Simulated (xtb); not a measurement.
xtb 6.7.1, GFN1-xTB: Ca(F)(NMe2)(tmeda) (C[N](C)[Ca]1([F])<-[N](C)(C)CC[N]->1(C)C), 35 atoms. The geometry is a generated start, not checked to be a minimum at this level.

```
Quantity                                                                                                        Value
------------------------  -------------------------------------------------------------------------------------------
method                                                                                                       GFN1-xTB
--acc                                                                                                     1 (default)
--etemp (K)                                                                                             300 (default)
detailed input (--input)  none: ANC optimiser, Lindh (1995) Hessian, microcycle=20, maxdispl=1.0, hlow=0.01 (default)
basis functions                                                                                                   102
valence electrons                                                                                                  78
```

The structure is relaxed from this start with --opt LEVEL for the levels crude, sloppy, loose, lax, normal, tight, vtight, extreme, once each. Up to the end of the extreme run atoms move by at most 2.4 Å along an axis.

Task: What is the loosest level that ends within 5 meV of the extreme run, and how many cycles does it take?

Result: lax: 63 cycles against 92, ending 3.1 meV above.

```
level    cycles  energy above the extreme run (meV)  gradient norm (eV/Å)
-------  ------  ----------------------------------  --------------------
crude         4                                 150                  0.33
sloppy       10                                  95                  0.30
loose        13                                  90                 0.099
lax          63                                 3.1                  0.12
normal       68                                0.91                 0.013
tight        79                               0.066                0.0072
vtight       84                               0.015                0.0055
extreme      92                                   —               0.00089
```
